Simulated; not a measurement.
Substrate model: Si(100) 2x1 dimer surface, one row of 4 dimers, 5 layers, bottom layer H-capped and fixed, every top atom capped by H; cell 7.7 x 15.3 Å; two neighbouring H replaced by OH; about 5 Å thick over the host's atoms, 24 atoms held; the lower dihydride is canted and the layers over it are shifted sideways by a few tenths of an Å, alike in all states. Method: PBE-D3(BJ) (plane waves to 420 eV, PAW). k mesh 2 x 1 x 1. The slab states were run without spin polarisation. A thicker slab, a larger cell or a denser mesh can move such energies by a tenth of an eV or more. No zero-point or entropy terms are included. Each state was relaxed from one prepared geometry.

One SiH4 a cell is brought to Si(100)-2x1:H with two OH. Relaxed result near the molecule:

```
atom    x (Å)   y (Å)   z (Å)
------  -----  ------  ------
Si(33)  1.669  12.149   7.603
Si(35)  4.075  12.147   7.606
H(60)   1.113  12.160   8.997
H(61)   4.618  12.150   9.007
O(62)   4.830   8.188   9.144
H(63)   4.247   8.367   9.905
O(64)   1.152   8.254   9.229
H(65)   0.191   8.191   9.359
Si(a0)  2.577   9.970  11.404
H(a1)   2.820  10.540  10.049
H(a2)   3.190   8.603  11.472
H(a3)   3.261  10.829  12.419
H(a4)   1.123   9.889  11.708
```

Task: What is the adsorption energy against the free SiH4 and the slab before, and how much of it is dispersion?

Result: -0.24 eV (negative: bound); the D3 term gives -0.22 eV of it. Its closest contacts to the rest of the cell: H(a2)...H(63) 1.91 Å, H(a1)...H(60) 2.58 Å, H(a1)...H(63) 2.60 Å.
